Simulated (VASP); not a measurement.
## Pt: energy against volume

Pt (fcc, Fm-3m, 15.316 Å³/atom and stress up to 0.20 GPa in the relaxed cell, cube axes along x, y and z) under an equal strain ε along all three axes. r2SCAN in VASP (plane waves, PAW), 480 eV, 20×20×20 Γ-centred mesh, Methfessel-Paxton smearing 0.10 eV.

Here V stands for volume and E for E less E0.

```csv
volume (Å³/atom),E less E0 (meV/atom),pressure (GPa)
14.4155,53.08,19.82
14.6373,29.46,14.28
14.8613,13.04,9.18
15.0876,3.37,4.50
15.3162,0.00,0.20
15.5471,2.54,-3.75
15.7803,10.60,-7.35
16.0158,23.81,-10.64
16.2537,41.81,-13.62
16.7364,?,?
```

Fit E of the 9 rows that show it with the third-order Birch-Murnaghan form, a cubic in V^(-2/3). With u = V^(-2/3) - 0.162, the rows have u = 0.006829, 0.005119, 0.003436, 0.001777, 0.000143, -0.001466, -0.003051, -0.004613, -0.006153. Least squares gives E = -0.002 - 109.29·u + 1118799·u² + 5201046·u³. Residuals (row less fit): -0.004, 0.007, -0.002, 0.004, -0.005, -0.006, 0.002, 0.011, -0.006; standard error 0.008 (degrees of freedom: 5). Its minimum lies at u = 0.000049, so V0 = (0.162049)^(-3/2) = 15.33. There d²E/du² = 2239000 and d³E/du³ = 3.121e7, so B0 = (4/9) × 15.33^(-7/3) × 2239000 × 0.160218 = 273 GPa (the last factor turns the table's units into GPa), and B0' = 4 + (2/3) × 0.162049 × (3.121e7)/2239000 = 5.5. B0' rests on the cubic coefficient alone and has a standard error well below 0.1 from these residuals.

### Question
Estimate the missing E (V = 16.7364); what did the run itself give?

### Answer
u = -0.009164, so E = -0.002 - 109.29 × (-0.009164) + 1118799 × (-0.009164)² + 5201046 × (-0.009164)³ = 90.952 meV/atom. The calculation gives 90.78 meV/atom, 0.172 meV/atom below the prediction (0.2 % of the range of E in the table). The row lies outside the fitted rows, so this is an extrapolation. From the scatter of the fitted rows alone, a prediction at this place has a standard error of 0.031 meV/atom, so the miss is 5.5 times that.

In a metal these values are sensitive to mesh and smearing; energies are taken to zero smearing, stresses follow the free energy. The runs aren't spin-polarised. Spin-orbit coupling is left out, which can shift these values for the heavy elements here. Other structures, which can take over under pressure, weren't tried. The same form fitted to the pressure column gives B0' = 5.5; series where the two differ by over 0.4 aren't shown. Rows are the converged runs of the series near zero and its far end, less any whose ions stayed unrelaxed beside relaxed ones; series whose fitted rows scatter by over a few per cent of the range, as at a crossing or softening among them, aren't shown in this form.
